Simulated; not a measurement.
**Unnamed-code run on LaCuO₂ (R-3m, 4 atoms in the cell): self-consistent single point**

Method: LDA (PW92), default PAW files made with PBE (plane waves; the unnamed code).

This input was run:

Unnamed-code input:
```yaml
crystal:
  lattice:
    - [1.928513, 1.113427, 5.650170]
    - [-1.928513, 1.113427, 5.650170]
    - [0.000000, -2.226856, 5.650170]
  atoms:
    - { symbol: La, position: [0.500000, 0.500000, 0.500000] }
    - { symbol: Cu, position: [0.000000, 0.000000, 0.000000] }
    - { symbol: O, position: [0.106399, 0.106399, 0.106399] }
    - { symbol: O, position: [0.893601, 0.893601, 0.893601] }
basis:
  ecutwfc: 420.0 eV
kpoints:
  mp_grid: { grid: [8, 8, 8] }
hamiltonian:
  xc: lda
  pseudopotentials: { kind: paw }
scf:
  occupations: { method: fixed }
output:
  forces: true
  eigenvalues: true
  stress: true
```

Output (repeated stretches shortened):

```
WARN dft: RAYON_NUM_THREADS=1 ignored (pool sized by the plan → 1); use --threads N
basis.fft_grid_basis auto: the FFT boxes are laid along the combinations [[1, 0, -1], [0, 1, -1], [0, 0, 1]] of the cell's own vectors, 3.857, 3.857 and 6.073 …
Pseudopotentials: kind: paw
Pseudopotential: La, paw, valence charge 11
Pseudopotential: Cu, paw, valence charge 19
Pseudopotential: O, paw, valence charge 6
Crystal: 4 atoms, lattice volume = 72.794 Å³
Basis set: ecut = 420 eV, 1417 PW (Γ), FFT grids on a1−a3, a2−a3, a3
Bands: 26, of which v1, the nominal top of the filled ones, is band 21 counted from 1 (20 counted from 0)
Symmetry: 12 space group operations
Space group: R-3m (ITA 166), of the structure as read, at distance tolerance 4.2e-5 Å
k-points: 65 of 512
PAW frozen core: La, regenerated for the run's functional, and the local potential with it
PAW frozen core: Cu, regenerated for the run's functional, and the local potential with it
PAW frozen core: O, regenerated for the run's functional, and the local potential with it
Initial density: superposition of atomic densities (neutral atoms: chi_scale 0, normalization atom), corrected by the library's trained network
Initial wavefunctions: pseudopotential atomic-orbital guess
Eigensolver: davidson
Functional: x = slater, c = lda
SCF iter   1: F=—  HF=-13746.545266 eV  |F-HF|=—  |Δ(HF+E_count)|=         —  Δρ=1.68e-2  dr2=1.79e-1  ethr=1.77e-3  ⟨swp⟩=4.3  Hψ=5892  notcnv=0  defer=136
all-band conjugate gradients solve this SCF's bands
preconditioner: auto → Resta (q_TF=auto, 2.489 Å⁻¹)
SCF iter   2: F=—  HF=-13746.514134 eV  |F-HF|=—  |Δ(HF+E_count)|=   3.11e-2  Δρ=8.37e-3  dr2=3.31e-2  ethr=4.26e-4  ⟨swp⟩=2.5  Hψ=3218  notcnv=0  defer=145
SCF iter   3: F=—  HF=-13746.507007 eV  |F-HF|=—  |Δ(HF+E_count)|=   7.13e-3  Δρ=4.45e-3  dr2=7.26e-3  ethr=7.88e-5  ⟨swp⟩=2.8  Hψ=3130  notcnv=0  defer=193
SCF iter   4: F=—  HF=-13746.505643 eV  |F-HF|=—  |Δ(HF+E_count)|=   1.36e-3  Δρ=1.46e-3  dr2=1.19e-3  ethr=1.73e-5  ⟨swp⟩=2.0  Hψ=2299  notcnv=0  defer=173
SCF iter   5: F=—  HF=-13746.505311 eV  |F-HF|=—  |Δ(HF+E_count)|=   3.32e-4  Δρ=2.65e-4  dr2=8.83e-5  ethr=2.84e-6  ⟨swp⟩=2.2  Hψ=2691  notcnv=0  defer=134
SCF iter   6: F=—  HF=-13746.505271 eV  |F-HF|=—  |Δ(HF+E_count)|=   4.01e-5  Δρ=4.72e-5  dr2=3.78e-6  ethr=2.10e-7  ⟨swp⟩=2.0  Hψ=2626  notcnv=0  defer=188
SCF iter   7: F=—  HF=-13746.505271 eV  |F-HF|=—  |Δ(HF+E_count)|=   5.00e-7  Δρ=1.17e-5  dr2=1.25e-7  ethr=9.00e-9  ⟨swp⟩=2.0  Hψ=2625  notcnv=0  defer=104
SCF iter   8: F=-13746.505271 eV  HF=-13746.505271 eV  |F-HF|=1.98e-8  |Δ(HF+E_count)|=   4.23e-8  Δρ=7.16e-6  dr2=3.30e-8  ethr=2.38e-10  ⟨swp⟩=11.0  Hψ=8631  notcnv=0
SCF 1 converged in 8 iterations: F = -13746.505271 eV  dr2 = 3.30e-8
SCF converged after 8 iterations
Free energy (F): -13746.505271 eV
Harris-Foulkes:  -13746.505271 eV  (|F-HF|=1.98e-8)
Internal energy: -13746.505271 eV  (E = F + TS)
E sigma→0 (E₀):  -13746.505271 eV
Fermi energy:    7.558468 eV
--- Per-component energies (eV) ---
  E_band       = -573.793644
  E_kinetic    = 838.253263
  E_local      = -7007.303508  (includes V_loc(G=0)·N_el)
  E_nonlocal   = 598.105690
  E_hartree    = 3020.624688
  E_xc         = -370.441224
  E_vxc        = -446.790813  (∫ρ·V_xc dr)
  E_paw        = -7134.306279  (= ΣΔE_a)
  E_vpaw       = -597.328430  (= ΣTr[D̂ρ^β])
  E_aug_tail   = 0.005100  (compensation charges beyond the density's cutoff)
  E_ewald      = -3692.409220
  E_core_change = 0.966219  (= ΣΔE_core)
  E_smearing   = -0.000000  (= −TS)
  E_closure    = 0.000000  (closes the sum)
  Σ components = -13746.505271   (vs F -13746.505271, Δ=0.00e0)
--- Forces (eV/Å), atoms counted from 1 ---
  atom   1  La    -0.00000000     0.00000000    -0.00000000
  atom   2  Cu    -0.00000000     0.00000000    -0.00000000
  atom   3  O      0.00000000     0.00000001    -0.23220215
  atom   4  O      0.00000000    -0.00000001     0.23220215
  max |Σ_I F_I| component: 8.33e-17 eV/Å
--- Stress (GPa, compression-positive) ---
       -5.118338       0.000000       0.000000
        0.000000      -5.118338       0.000000
        0.000000       0.000000      -8.122339
  P = ⅓ Tr σ = -6.1197 GPa (-61.197 kbar)
  The stress holds the Pulay correction. Without it, at fixed plane waves, as pw.x and ABINIT print it: P = -6.5871 GPa
--- Band table (eV; the first three rows and the last of 65) ---
  k-point 0: bands = ["-102.7097", "-60.7697", "-60.4281", "-60.4281", "-23.2100", "-9.9081", "-9.4676", "-6.5171", "-6.5171", "-5.8041", "2.1484", "3.4458", "3.4458", "4.7065", "5.4130", "5.6411", "5.6411", "6.4283", "6.4283", "6.8878", "6.8878", [...]
  k-point 1: bands = ["-102.7097", "-60.7697", "-60.4281", "-60.4281", "-23.1870", "-9.8696", "-9.6773", "-6.5660", "-6.3588", "-5.9303", "2.2899", "3.5643", "3.5752", "4.7228", "5.1821", "5.5331", "5.7989", "6.4235", "6.4581", "6.9487", "6.9743", [...]
  k-point 2: bands = ["-102.7097", "-60.7697", "-60.4282", "-60.4281", "-23.1306", "-10.2177", "-9.6340", "-6.6805", "-6.4499", "-5.8564", "2.6461", "3.8195", "3.8923", "4.4945", "5.0224", "5.2830", "6.1030", "6.4572", "6.5239", "7.1433", "7.1900", [...]
  k-point 64: bands = ["-102.7097", "-60.7697", "-60.4280", "-60.4280", "-23.2092", "-10.1163", "-9.2155", "-6.5183", "-6.5183", "-5.8845", "2.9782", "3.6093", "3.8062", "3.8062", "4.7371", "4.7371", "5.6651", "6.4403", "6.4403", "7.5585", "7.5585", [...]
```

The run converged in 8 iterations.

The starting cell comes from a database of computed structures (which also holds hypothetical and non-ambient phases and stackings), without a prior relaxation at this level. Its lattice was rescaled by up to half a per cent. With a pressure of about -6 GPa the cell is away from its equilibrium volume at this level. The unnamed code's pressure includes its estimate of the finite-basis (Pulay) stress.
